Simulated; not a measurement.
This input is the reference run, SiC in the wurtzite structure (space group P6_3mc, No. 186), computed with plane-wave PAW DFT at the PBE level (420 eV), no spin-orbit coupling, earlier PAW set:

Input:
```yaml
crystal:
  lattice:
    - [3.0919197154, 0, 0]
    - [-1.5459598577, 2.67768102, 0]
    - [0, 0, 5.0742103901]
  atoms:
    - { symbol: Si, position: [0.6666666667, 0.3333333333, 0.0005198429] }
    - { symbol: Si, position: [0.3333333333, 0.6666666667, 0.5005198429] }
    - { symbol: C, position: [0.6666666667, 0.3333333333, 0.6246801571] }
    - { symbol: C, position: [0.3333333333, 0.6666666667, 0.1246801571] }
basis: { ecutwfc: 420, ecutrho_ratio: 4, xc_grid: 2, fft_grid_basis: typed }
kpoints: { mp_grid: { grid: [12, 12, 7] } }
hamiltonian:
  xc: pbe
  dispersion: none
  pseudopotentials: { paw: { folder: ./paw }, kind: paw }
scf: { occupations: { method: fermi_dirac, width: 0.05 }, convergence: { dr2_threshold: 0.0000000004 } }
output: { forces: true, stress: true }
checkpoint: { write: state.ck, write_every: 1000 }
```

Q: Write the input for this change: a free-standing slab of 4 layers (16 atoms, 4 a layer) is cut normal to the y axis, with 15 Å of vacuum and the in-plane cell held at bulk.

A: 
Input:
```yaml
crystal:
  lattice:
    - [3.0919197154, 0, 0]
    - [0, 5.0742103901, 0]
    - [0, 0, 23.9256034]
  atoms:
    - { symbol: Si, position: [0.5, 0.9994801571, 0.3134717179] }
    - { symbol: C, position: [0.5, 0.3753198429, 0.3134717179] }
    - { symbol: Si, position: [1, 0.4994801571, 0.3507773743] }
    - { symbol: C, position: [1, 0.8753198429, 0.3507773743] }
    - { symbol: Si, position: [1, 0.9994801571, 0.4253886872] }
    - { symbol: C, position: [1, 0.3753198429, 0.4253886872] }
    - { symbol: Si, position: [1.5, 0.4994801571, 0.4626943436] }
    - { symbol: C, position: [1.5, 0.8753198429, 0.4626943436] }
    - { symbol: Si, position: [1.5, 0.9994801571, 0.5373056564] }
    - { symbol: C, position: [1.5, 0.3753198429, 0.5373056564] }
    - { symbol: Si, position: [2, 0.4994801571, 0.5746113128] }
    - { symbol: C, position: [2, 0.8753198429, 0.5746113128] }
    - { symbol: Si, position: [2, 0.9994801571, 0.6492226257] }
    - { symbol: C, position: [2, 0.3753198429, 0.6492226257] }
    - { symbol: Si, position: [2.5, 0.4994801571, 0.6865282821] }
    - { symbol: C, position: [2.5, 0.8753198429, 0.6865282821] }
basis: { ecutwfc: 420, ecutrho_ratio: 4, xc_grid: 2, fft_grid_basis: typed }
kpoints: { mp_grid: { grid: [11, 7, 1] } }
hamiltonian:
  xc: pbe
  dispersion: none
  pseudopotentials: { paw: { folder: ./paw }, kind: paw }
scf: { occupations: { method: fermi_dirac, width: 0.05 }, convergence: { dr2_threshold: 0.0000000016 } }
relax: { f_tol: 0.01, max_steps: 50 }
output: { forces: true, stress: true }
checkpoint: { write: state.ck, write_every: 1000 }
```
This is the input that was run; other choices of cell and start would serve too.

Whether these cells are dynamically stable was not tested.
